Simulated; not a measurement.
An input (PBEsol, PAW, 420 eV (scalar-relativistic without spin-orbit coupling)):

Input:
```yaml
crystal:
  lattice:
    - [5.4145848161, 0, 0]
    - [0, 3.4699126165, 0]
    - [0, 0, 6.5265152629]
  atoms:
    - { symbol: Co, position: [0.5324015224, 0.75, 0.1699277546] }
    - { symbol: Co, position: [0.4675984776, 0.25, 0.8300722454] }
    - { symbol: Co, position: [0.9675984776, 0.25, 0.6699277546] }
    - { symbol: Co, position: [0.0324015224, 0.75, 0.3300722454] }
    - { symbol: Co, position: [0.854538451, 0.25, 0.0649085885] }
    - { symbol: Co, position: [0.145461549, 0.75, 0.9350914115] }
    - { symbol: Co, position: [0.645461549, 0.75, 0.5649085885] }
    - { symbol: Co, position: [0.354538451, 0.25, 0.4350914115] }
    - { symbol: P, position: [0.250474787, 0.25, 0.1211297187] }
    - { symbol: P, position: [0.749525213, 0.75, 0.8788702813] }
    - { symbol: P, position: [0.249525213, 0.75, 0.6211297187] }
    - { symbol: P, position: [0.750474787, 0.25, 0.3788702813] }
basis: { ecutwfc: 420, ecutrho_ratio: 4, xc_grid: 2, fft_grid_basis: typed }
kpoints: { mp_grid: { grid: [7, 11, 6] } }
hamiltonian:
  xc: pbesol
  dispersion: none
  pseudopotentials: { kind: paw }
scf: { occupations: { method: fermi_dirac, width: 0.05 }, convergence: { dr2_threshold: 0.0000000012 } }
output: { forces: true, stress: true }
```

### Question
Which symmetry and how many k-points will the program report, and about how many plane waves at Γ?

### Answer
Space group Pnma (ITA 62) with 8 operations, k-points 96 of 462, and 2393 plane waves at Γ.

Whether these cells are dynamically stable was not tested. Starting moments died away, wholly or in part, for the base; another magnetic solution may exist. All final runs are without spin polarisation. The cell is Co$_{2}$P (space group Pnma, No. 62; non-magnetic).
